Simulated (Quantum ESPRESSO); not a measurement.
Troubleshooting Quantum ESPRESSO: a failed run on Sr₂H₄Pd (Pnma, 28 atoms in the cell). The aim is a self-consistent single point with DFT, PBEsol, plane waves, GBRV 1.5 ultrasoft (PBESOL) pseudopotentials.

Input as run:

```fortran
&control
 calculation = 'scf',
 prefix = 'scf',
 outdir = './tmp/',
 pseudo_dir = './',
 tprnfor = .true.,
 tstress = .true.,
/
&system
 ibrav = 0,
 celldm(1) = 14.4557245520,
 nat = 28,
 ntyp = 3,
 ecutwfc = 40,
 ecutrho = 320,
 occupations = 'smearing',
 smearing = 'fermi-dirac',
 degauss = 0.0036749,
 input_dft = 'XC-000I-000I-101L-130L-000I-000I',
/
&electrons
 conv_thr = 1e-10,
/
ATOMIC_SPECIES
Sr    87.6200  sr_pbesol_v1.uspp.F.UPF
H      1.0080  h_pbesol_v1.4.uspp.F.UPF
Pd   106.4200  pd_pbesol_v1.4.uspp.F.UPF
CELL_PARAMETERS alat
   1.0000000000     0.0000000000     0.0000000000
   0.0000000000     0.7216797130     0.0000000000
   0.0000000000     0.0000000000     1.2740429615
ATOMIC_POSITIONS angstrom
Sr    6.5024234892    1.3801475000    3.9811312853
Sr    1.1472165108    4.1404425000    5.7648387147
Sr    4.9720365108    4.1404425000    8.8541162853
Sr    2.6776034892    1.3801475000    0.8918537147
Sr    0.0678523068    1.3801475000    8.1014350222
Sr    7.5817876932    4.1404425000    1.6445349778
Sr    3.7569676932    4.1404425000    3.2284500222
Sr    3.8926723068    1.3801475000    6.5175199778
H     1.3409818920    1.3801475000    5.7389144345
H     6.3086581080    4.1404425000    4.0070555655
H     2.4838381080    4.1404425000    0.8659294345
H     5.1658018920    1.3801475000    8.8800405655
H     3.7648468224    1.3801475000    3.8933200956
H     3.8847931776    4.1404425000    5.8526499044
H     0.0599731776    4.1404425000    8.7663050956
H     7.5896668224    1.3801475000    0.9796649044
H     1.3487080284    2.8456433214    3.3125577433
H     6.3009319716    2.6749466786    6.4334122567
H     2.4761119716    2.6749466786    8.1855427433
H     5.1735280284    2.8456433214    1.5604272567
H     5.1735280284    5.4352416786    1.5604272567
H     2.4761119716    0.0853483214    8.1855427433
H     6.3009319716    0.0853483214    6.4334122567
H     1.3487080284    5.4352416786    3.3125577433
Pd    1.9931137020    1.3801475000    4.0529590842
Pd    5.6565262980    4.1404425000    5.6930109158
Pd    1.8317062980    4.1404425000    8.9259440842
Pd    5.8179337020    1.3801475000    0.8200259158
K_POINTS automatic
2 3 2  0 0 0
```

Log, with long lists cut:

```
 %%%%%%%%%%%%%%%%%%%%%%%%%%%%%%%%%%%%%%%%%%%%%%%%%%%%%%%%%%%%%%%%%%%%%%%%%%%%%%
     Error in routine matching_shortIDs (1):
     libxc needed for this functional, but it is not linked
 %%%%%%%%%%%%%%%%%%%%%%%%%%%%%%%%%%%%%%%%%%%%%%%%%%%%%%%%%%%%%%%%%%%%%%%%%%%%%%

     stopping ...
```

Task: From the messages shown, name the fault and mend the input.

Result: The fault is a functional that needs a library missing from this build. The codes 101L and 130L ask for Libxc's versions of PBE exchange and correlation, and this build has no Libxc. To fix it, remove the line, so that the built-in PBEsol named by the pseudopotential files is used. A build with Libxc would accept the line but run PBE, not the PBEsol aimed at. The program stopped before any SCF iteration.

The sound input it was made from differs as follows (other fixes are possible):
```diff
- input_dft = 'XC-000I-000I-101L-130L-000I-000I',
```

With that input, the run converged in 13 iterations: free energy E − TS -18702.8859 eV; top of the valence band (on the code's own zero) 7.77 eV; gap on the k-point mesh 1.78 eV; pressure -2.49 GPa; largest force (vector length) 0.144 eV/Å (DFT, PBEsol, plane waves, GBRV 1.5 ultrasoft (PBESOL) pseudopotentials).

On the sound input: the starting cell comes from a database of computed structures (which also holds hypothetical and non-ambient phases and stackings), without a prior relaxation at this level.
